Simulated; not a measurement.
A geometry from early in the relaxation of Al on the 1x1 (0001) surface of hcp Ru, one in a 2x1 cell, started at the site 'bridge Ru-Ru (span 2.7 Å)'.

```
CELL_PARAMETERS angstrom
      5.44280     0.00000     0.00000
     -1.36070     2.35680     0.00000
      0.00000     0.00000    25.50000
ATOMIC_POSITIONS crystal
  Ru 0.33333 0.33333 0.37633
  Ru 0.83333 0.33333 0.37633
  Ru 0.16667 0.66667 0.45766
  Ru 0.66667 0.66667 0.45766
  Ru 0.33585 0.33584 0.54221
  Ru 0.83276 0.33276 0.54290
  Ru 0.16624 0.66624 0.62540
  Ru 0.66771 0.66771 0.62602
  Al 0.16719 0.16719 0.70936
```

Model: 9-atom slab, 6.3 Å thick at the start under the adsorbate (thin: gaps and levels are the slab's own), 6x12x1 mesh, Fermi-Dirac 0.1 eV, dipole correction, one frame; held to the start's symmetry, so lower structures may exist; no spin, no spin-orbit, no U, no dispersion correction.

### Question
Which of the free atoms feel forces over three tenths of the largest in PBE, and what are they? Held atoms (counted from 1): 1, 2, 3, 4.

### Answer


```tsv
atom	Fx (eV/Å)	Fy	Fz
Ru5	0.09	0.05	-0.17
Al9	0.02	0.01	-0.17
Ru6	-0.10	-0.06	-0.02
Ru8	0.07	0.04	0.01
Ru7	-0.04	-0.02	-0.06
```
